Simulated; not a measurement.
Start from BAs in the zinc blende structure (space group F-43m, No. 216).

```
CELL_PARAMETERS angstrom
      0.00000     2.39193     2.39193
      2.39193     0.00000     2.39193
      2.39193     2.39193     0.00000
ATOMIC_POSITIONS crystal
  B  0.00000 0.00000 0.00000
  As 0.25000 0.25000 0.25000
```

Cartesian axes are those of the cell as printed.

Computed with r2SCAN (PAW; 500 eV plane waves; spin-orbit coupling left out).

Before the change:

The valley order is a point along ⟨100⟩, about 1.0 Å⁻¹ from Γ 1.38 eV. The shortest interatomic distance is 2.071 Å and the pressure comes out as 0.00 GPa.

Modification: the cell is stretched by 0.50 % along z with no lateral relaxation; the atoms relax in the strained cell.

Question: How does this affect the valley order?

Answer: The valley order (the lowest conduction-band minima on the path, energy above the VBM, named in the base's zone) goes from a point along ⟨100⟩, about 1.0 Å⁻¹ from Γ 1.38 eV to a point along [010] (and, by symmetry, [100]), about 1.1 Å⁻¹ from Γ 1.35 eV; a point along [001], about 1.1 Å⁻¹ from Γ 1.41 eV. The minima are read at sampled k-points, which lie further apart in the strained cell, so the change from 1.0 to 1.1 Å⁻¹ is not a resolved shift of the valleys. The coarser sampling can also leave both strained valley energies too high by an amount comparable with their shifts from 1.38 eV; the splitting, with the [001] valleys above the other four, is the firmer result.

Question: How does this affect the shortest interatomic distance?

Answer: The shortest interatomic distance grows by 0.0035 Å, from 2.071 Å to 2.075 Å.

Question: Predict the new pressure.

Answer: The pressure (mean of the normal stresses, compression positive) goes from zero to -0.69 GPa.

The levels and masses belong to the bands next to the band gap. No phonon test of stability was made.
